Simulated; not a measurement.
Dissolving oxides in monoclinic HfO2

Cells of 16 cation and 32 anion sites of monoclinic HfO2, started on the undoped lattice; atoms and cell relaxed at PBE, the atoms first with the CHGNet potential, static lattice at 0 K. Guests replace Hf. These are ordered model cells; other placings weren't searched. A relaxation keeps the symmetry of its start, so cells that end above P1 had no distortion open that lowers it, and may be saddles; none was kicked. Hf that leaves is counted as monoclinic HfO2.

Plane-wave PAW runs of the program, PBE at 420 eV, without spin–orbit coupling or a Hubbard term. No spin polarisation.

```tsv
cell	atoms gained or lost	volume at the end (Å³)	total energy (eV)	energy per guest cation (eV)
unchanged	–	567.8	-269786.880	–
with one Ce	+1 Ce, −1 Hf	576.4	-260640.267	+0.76
with one Si	−1 Hf, +1 Si	563.5	-254697.430	+1.84
with one Sn	−1 Hf, +1 Sn	569.2	-260083.719	+0.47
with one Ti	−1 Hf, +1 Ti	563.6	-256563.518	?
```

References, each relaxed at the same level, as energy of the whole oxide per cation: Ce from ceria, -7715.826 eV; Hf from monoclinic HfO2, -16861.680 eV; Si from alpha quartz, -1774.074 eV; Sn from rutile SnO2, -7158.985 eV; Ti from rutile TiO2, -3638.653 eV.

Q: Work out the missing value, for «with one Ti», and say where it stands among the rows.

A: [-256563.518 − (-269786.880) + 1 × (-16861.680) − 1 × (-3638.653)] / 1 = +0.33 eV, number 1 of 4 from the lowest. A positive value means that the change costs energy against the references at 0 K, at PBE.
